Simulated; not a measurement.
End structure of H2O on the (111) surface of silicon (2x1 π-bonded chains, buckling started the other way; a constructed slab, bottom: 2 H on 2 bottom sites), one in a cell of 52 Å², started at the site 'hollow Si over Si at depth 4.2 Å':

```
CELL_PARAMETERS angstrom
      7.73575     0.00000     0.00000
      0.00000     6.69935     0.00000
      0.00000     0.00000    31.00000
ATOMIC_POSITIONS crystal
  Si 0.00000 0.00000 0.35909
  Si 0.50000 0.00000 0.35909
  Si 0.25000 0.50000 0.35909
  Si 0.75000 0.50000 0.35909
  Si 0.00000 0.33333 0.38456
  Si 0.50000 0.33333 0.38456
  Si 0.25000 0.83333 0.38456
  Si 0.75000 0.83333 0.38456
  Si 0.00000 0.33718 0.46036
  Si 0.50000 0.33718 0.46036
  Si 0.25000 0.82915 0.46124
  Si 0.75000 0.82915 0.46124
  Si 0.25000 0.16598 0.48307
  Si 0.75000 0.16598 0.48307
  Si 0.00000 0.66697 0.48922
  Si 0.50000 0.66697 0.48922
  Si 0.24990 0.16480 0.55790
  Si 0.74974 0.16480 0.55789
  Si 0.99981 0.66536 0.56748
  Si 0.49988 0.66543 0.56753
  Si 0.99979 0.01204 0.58644
  Si 0.49981 0.01211 0.58660
  Si 0.24977 0.48630 0.59011
  Si 0.74989 0.48620 0.59010
  Si 0.99957 0.12927 0.65923
  Si 0.49967 0.13085 0.65935
  Si 0.24929 0.33639 0.66163
  Si 0.74994 0.33644 0.66162
  Si 0.99940 0.83505 0.70272
  Si 0.49937 0.83450 0.70184
  Si 0.24861 0.66614 0.68456
  Si 0.75020 0.66572 0.68467
  H  0.00000 0.00048 0.31059
  H  0.50000 0.00048 0.31059
  H  0.25000 0.49986 0.31055
  H  0.75000 0.49986 0.31055
  O  0.52758 0.44329 0.78224
  H  0.51318 0.57835 0.77096
  H  0.59438 0.46194 0.80841
```

Slab: 39 atoms, 12.2 Å thick at the start with caps and adatoms under the adsorbate (thin: gaps and levels are the slab's own); k 3x3x1, smearing 0.01 eV, dipole-corrected; single point; no symmetry held, on the structure that PBE left; no spin, no spin-orbit, no U, no dispersion correction. At the end no host atom lies within bonding distance. In PBE it is, or lies within 0.03 eV of, the lowest of the starts that converged; the order may differ at this level.

A negative adsorption energy means that the adsorbate is more stable on the surface than in its reference.

Question: Give the adsorption energy against H2O(g) at the same level at the level r2SCAN, at the PBE geometry.

Answer: -0.14 eV

Question: What is the computed change of the step from the bottom to the top vacuum level, against the clean slab (r2SCAN, at the PBE geometry)?

Answer: -0.32 eV
